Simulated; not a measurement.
Functionals compared on NH2 on the 1x1 (111) surface of fcc Ag, one in a 2x2 cell, started at the site 'bridge Ag-Ag (span 2.9 Å)', in the program (plane waves, PAW). The structure was relaxed with PBE; the other rows are single points on it, each with its references at the same level. Cutoff 420 eV (500 eV for r2SCAN).

Model: 19-atom slab, 7.1 Å thick at the start under the adsorbate (thin: gaps and levels are the slab's own), 6x6x1 mesh, Fermi-Dirac 0.1 eV, dipole correction, 8 atoms held, the rest relaxed; start symmetry kept, larger cells not searched; spin-polarised, no spin-orbit, no U, no dispersion correction. The starting moment vanished. At the end it is bonded to 2 Ag. In PBE it is, or lies within 0.03 eV of, the lowest of the starts that converged. These notes are the PBE run's. r2SCAN: The program's check for a lower electronic state was not made. Adsorption energies are against NH3(g) − ½ H2(g). A negative adsorption energy means that the adsorbate is more stable on the surface than in its reference.

| functional | adsorption energy (eV) | work function of the top face (eV) | change of the work function (eV) | magnetic moment of the cell (μB) | rough cost of the single point |
|---|---|---|---|---|---|
| PBE | 0.95 | 3.86 | -0.58 | 0.00 | – |
| RPBE | 1.15 | 3.74 | -0.51 | 0.00 | about 11 core-minutes (a rough figure) |
| r2SCAN | ___ | ___ | ___ | 0.00 | around 24 core-minutes (rough) |

### Question
Fill in the missing entries.

### Answer

- r2SCAN, adsorption energy (eV): 0.75
- r2SCAN, work function of the top face (eV): 3.88
- r2SCAN, change of the work function (eV): -0.52

The program is a code for electronic structure.
